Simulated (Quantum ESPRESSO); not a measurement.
# Cost against accuracy: vacuum between outermost atoms (Å) for a (001) slab of Sc (cut from a parent of space group no. 194; 4 atoms in the cell)

```xyz
4
Lattice="3.2728 0.0000 0.0000 -1.6364 2.8343 0.0000 0.0000 0.0000 21.9989" Properties=species:S:1:pos:R:3 pbc="T T T"
Sc     0.0000     1.8895     7.0000
Sc     1.6364     0.9448     9.6663
Sc     0.0000     1.8895    12.3326
Sc     1.6364     0.9448    14.9989
```

Computed with PBE, SSSP 1.1.2 efficiency (PBE) pseudopotentials (plane waves; Quantum ESPRESSO).

Base settings: ecutwfc = 60 Ry; occupations = smearing; smearing = fd; degauss = 0.0073499 Ry; mixing_mode = local-TF; potentials = {Sc: Sc_ONCV_PBE-1.0.oncvpsp.upf}; K_POINTS = automatic 12 12 1 0 0 0; conv_thr = 1e-11 Ry; mixing_beta = 0.3.

Misses are taken against the tightest run, 28.0, which need not be fully converged itself. The energy is the free energy per atom.

The count of work is k-points × plane waves × bands × iterations; it is no time, and leaves out set-up, grids and terms that scale otherwise. Core times come from one kind of shared machine and are given to one figure; runs under 30 s give none.

The starting cell comes from a database of computed structures (which also holds hypothetical and non-ambient phases and stackings), without a prior relaxation at this level. The slab is cut from that crystal, and its faces are unrelaxed. Its lattice was rescaled in the plane by a random factor within 2.5 % of one.

```
vacuum between outermost atoms (Å)  energy less reference (meV/atom)  largest difference in the force on any atom (eV/Å)  count of work / reference  core time / reference (rough)
----------------------------------  --------------------------------  --------------------------------------------------  -------------------------  -----------------------------
3.0                                                          -336.56                                               0.588                       0.16                           0.09
4.0                                                          -184.63                                               0.553                       0.27                            0.2
5.0                                                           -71.79                                               0.271                       0.22                            0.1
6.0                                                           -21.26                                               0.106                       0.24                            0.2
8.0                                                            -0.87                                               0.011                       0.34                            0.2
10.0                                                           -0.03                                               0.001                       0.42                            0.3
12.0                                                            0.01                                               0.001                       0.48                            0.4
14.0                                                            0.00                                               0.000                       0.37                            0.3
15.0                                                            0.01                                               0.000                       0.53                            0.6
18.0                                                           -0.01                                               0.001                       0.53                            0.6
22.0                                                            0.01                                               0.001                       0.59                            0.6
28.0                                                            0.00                                               0.000                        1.0                              1
```

Coarsest setting among those run that, with all tighter ones, holds the energy within 10 meV/atom of the reference: 8.0, off by 0.87 meV/atom; it needs 0.34 of the reference's count of work and about 0.2 of the reference's time.

Coarsest setting among those run that, with all tighter ones, holds the energy within 0.5 meV/atom of the reference: 10.0, off by 0.03 meV/atom; it needs 0.42 of the reference's count of work and about 0.3 of the reference's time.

Smallest miss in the energy for at most 0.3 times the reference's count of work: 6.0, with a miss of 21 meV/atom at a count of 0.24.

The step from 5.0 to 22.0: it takes the miss in the energy from 72 to 0.01 meV/atom, for 2.7 times the count of work and roughly 5 times the time.
